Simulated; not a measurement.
Output of an unnamed-code run (abridged):

```
WARN the atoms were moved onto the symmetric positions of the space group found under crystal.symmetry.tolerance 1.0e-5 (fractional …
WARN dft: RAYON_NUM_THREADS=1 ignored (pool sized by the plan → 1); use --threads N
Pseudopotentials: kind: paw
Pseudopotential: Bi, paw, valence charge 15
Pseudopotential: Te, paw, valence charge 16
Pseudopotential: Br, paw, valence charge 7
Crystal: 3 atoms, lattice volume = 108.518 Å³
Basis set: ecut = 420.4159175005146 eV, 2117 PW (Γ)
Bands: 23, of which v1, the nominal top of the filled ones, is band 19 counted from 1 (18 counted from 0)
Symmetry: 6 space group operations
Space group: P3m1 (ITA 156), of the structure as read, at distance tolerance 4.8e-5 Å
k-points: 28 of 196 (time reversal used)
PAW frozen core: Bi, regenerated for the run's functional, and the local potential with it
PAW frozen core: Te, regenerated for the run's functional, and the local potential with it
PAW frozen core: Br, regenerated for the run's functional, and the local potential with it
Initial density: superposition of atomic densities (neutral atoms: chi_scale 0, normalization atom), corrected by the library's trained network
Initial wavefunctions: pseudopotential atomic-orbital guess
Eigensolver: davidson
Functional: x = slater, c = lda
SCF iter   1: F=—  HF=-21608.210984 eV  |F-HF|=—  |Δ(HF+E_count)|=         —  Δρ=3.86e-3  dr2=1.39e-2  ethr=1.77e-3  ⟨swp⟩=7.8  Hψ=3464  notcnv=0
all-band conjugate gradients solve this SCF's bands
preconditioner: auto → Resta (q_TF=auto, 2.291 Å⁻¹)
SCF iter   2: F=—  HF=-21608.206647 eV  |F-HF|=—  |Δ(HF+E_count)|=   4.34e-3  Δρ=2.04e-3  dr2=2.56e-3  ethr=3.65e-5  ⟨swp⟩=3.4  Hψ=1297  notcnv=0
SCF iter   3: F=—  HF=-21608.206260 eV  |F-HF|=—  |Δ(HF+E_count)|=   3.87e-4  Δρ=6.04e-4  dr2=4.35e-4  ethr=6.75e-6  ⟨swp⟩=2.9  Hψ=1166  notcnv=0
SCF iter   4: F=—  HF=-21608.206218 eV  |F-HF|=—  |Δ(HF+E_count)|=   4.19e-5  Δρ=1.26e-4  dr2=2.91e-5  ethr=1.15e-6  ⟨swp⟩=1.1  Hψ=664  notcnv=0
SCF iter   5: F=—  HF=-21608.206228 eV  |F-HF|=—  |Δ(HF+E_count)|=   9.49e-6  Δρ=3.04e-5  dr2=1.73e-6  ethr=7.67e-8  ⟨swp⟩=3.0  Hψ=1177  notcnv=0
SCF iter   6: F=—  HF=-21608.206228 eV  |F-HF|=—  |Δ(HF+E_count)|=   4.02e-7  Δρ=1.29e-5  dr2=4.17e-7  ethr=4.56e-9  ⟨swp⟩=2.0  Hψ=1176  notcnv=0
SCF iter   7: F=-21608.206228 eV  HF=-21608.206228 eV  |F-HF|=1.72e-9  |Δ(HF+E_count)|=   2.71e-8  Δρ=3.82e-6  dr2=2.42e-8  ethr=2.63e-10  ⟨swp⟩=4.2  Hψ=2980  notcnv=0
SCF 1 converged in 7 iterations: F = -21608.206228 eV  dr2 = 2.42e-8
SCF converged after 7 iterations
Free energy (F): -21608.206228 eV
Harris-Foulkes:  -21608.206228 eV  (|F-HF|=1.72e-9)
Internal energy: -21608.206228 eV  (E = F + TS)
E sigma→0 (E₀):  -21608.206228 eV
Fermi energy:    5.967092 eV
--- Per-component energies (eV) ---
  E_band       = -469.219541
  E_kinetic    = 616.209299
  E_local      = -3798.650290  (includes V_loc(G=0)·N_el)
  E_nonlocal   = 332.248186
  E_hartree    = 1709.090492
  E_xc         = -535.148767
  E_vxc        = -353.684188  (∫ρ·V_xc dr)
  E_paw        = -17023.127951  (= ΣΔE_a)
  E_vpaw       = -683.522316  (= ΣTr[D̂ρ^β])
  E_aug_tail   = -0.000698  (compensation charges beyond the density's cutoff)
  E_ewald      = -2909.706787
  E_core_change = 0.880288  (= ΣΔE_core)
  E_smearing   = -0.000000  (= −TS)
  E_closure    = -0.000000  (closes the sum)
  Σ components = -21608.206228   (vs F -21608.206228, Δ=0.00e0)
--- Forces (eV/Å), atoms counted from 1 ---
  atom   1  Bi    -0.00000000    -0.00000000    -0.02992890
  atom   2  Te    -0.00000000    -0.00000000    -0.10614239
  atom   3  Br     0.00000000     0.00000000     0.13605129
  max |Σ_I F_I| component: 2.00e-5 eV/Å
--- Stress (GPa, compression-positive) ---
       -1.897578      -0.000000      -0.000000
       -0.000000      -1.897578       0.000000
       -0.000000       0.000000      -1.984988
  P = ⅓ Tr σ = -1.9267 GPa (-19.267 kbar)
  The stress holds the Pulay correction. Without it, at fixed plane waves, as pw.x and ABINIT print it: P = -1.9541 GPa
--- Band table (eV; the first three rows and the last of 28) ---
  k-point 0: bands = ["-30.4071", "-30.4071", "-30.3916", "-30.3916", "-30.3841", "-17.0083", "-17.0083", "-16.9949", "-16.9909", "-16.9909", "-8.9900", "-6.5171", "-2.9652", "3.5117", "3.6619", "3.6619", "4.6605", "4.8685", "4.8685", "6.9618", [...]
  k-point 1: bands = ["-30.4071", "-30.4071", "-30.3916", "-30.3916", "-30.3841", "-17.0083", "-17.0083", "-16.9948", "-16.9908", "-16.9908", "-8.9763", "-6.5712", "-2.8680", "3.1853", "3.6511", "3.6511", "4.9135", "4.9135", "5.0402", "6.7770", [...]
  k-point 2: bands = ["-30.4071", "-30.4071", "-30.3916", "-30.3916", "-30.3841", "-17.0083", "-17.0083", "-16.9948", "-16.9908", "-16.9908", "-8.9622", "-6.6240", "-2.7700", "2.9392", "3.6408", "3.6408", "4.9597", "4.9597", "5.3909", "6.5432", [...]
  k-point 27: bands = ["-30.4065", "-30.4060", "-30.3920", "-30.3918", "-30.3832", "-17.0151", "-17.0066", "-16.9926", "-16.9891", "-16.9837", "-8.5736", "-5.1771", "-4.3599", "1.5512", "1.7645", "2.2303", "4.1769", "4.5208", "4.9626", "7.7220", [...]
```

The structure:

```xyz
3
Lattice="4.2967 0.0000 0.0000 -2.1484 3.7211 0.0000 0.0000 0.0000 6.7873" Properties=species:S:1:pos:R:3 pbc="T T T"
Bi     0.0000     0.0000     0.0417
Te     0.0000     2.4807     1.7710
Br     2.1484     1.2403     4.9746
```

Task: What input produced this log?

Result: Other spellings and defaults could give the same log, and not every line can be read from it. The input that was run (DFT, LDA (PW92), plane waves, default PAW files made with PBE):

Unnamed-code input:
```yaml
crystal:
  lattice:
    - [4.29670100, 0.00000000, 0.00000000]
    - [-2.14835100, 3.72105200, 0.00000000]
    - [0.00000000, 0.00000000, 6.78734700]
  atoms:
    - { symbol: Bi, position: [0.00000000, 0.00000000, 0.00615000] }
    - { symbol: Te, position: [0.33333300, 0.66666700, 0.26093000] }
    - { symbol: Br, position: [0.66666700, 0.33333300, 0.73292000] }
basis:
  ecutwfc: 30.9 Ry
kpoints:
  mp_grid: { grid: [7, 7, 4] }
hamiltonian:
  xc: lda
  pseudopotentials: { kind: paw }
scf:
  occupations: { method: fermi_dirac, width: 0.0007 Ry }
output:
  forces: true
  eigenvalues: true
  stress: true
```

The starting cell comes from a database of computed structures (which also holds hypothetical and non-ambient phases and stackings), without a prior relaxation at this level. Its lattice was rescaled by up to half a per cent. Spin-orbit coupling is off. The unnamed code's pressure includes its estimate of the finite-basis (Pulay) stress.

The unnamed code is a quantum-chemistry and plane-wave program.
